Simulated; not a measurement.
AlAs in the zinc blende type, held in plane at the (001) lattices named and relaxed along the normal at PBE; compressive side. Left out are strains over 5 %, unequal in-plane strains and gaps under 0.1 eV.

Levels used, each named beside its values: PBE (plane waves to 420 eV, PAW); HSE06 (plane waves to 420 eV, PAW). Geometries and values that name no level are of the first. No spin–orbit coupling; PBE gaps are too small against experiment. HSE06 ran on meshes of its own (5×5×4); its edges and gaps are taken over the mesh and over extra points off it, mostly where PBE has its edges.

```
in-plane lattice of  in-plane strain (%)  HSE06 gap (eV)
-------------------  -------------------  --------------
Si                                -4.490            1.74
GaP                               -3.870            1.80
AlP                               -3.840        withheld
AlAs -3 %                         -2.990            1.88
Ge -2 %                           -1.350            2.03
AlAs -1 %                        -0.9900            2.06
```

Question: Fit y = a + b x to the rows shown by least squares, with x the second column and y the third, and predict the withheld row.

Answer: The fit gives a = 2.152 and b = 0.0914, with a root-mean-square miss of 0.002 on the rows shown. At x = -3.840 it predicts 1.80; the run gives 1.80, a miss of 0.00.
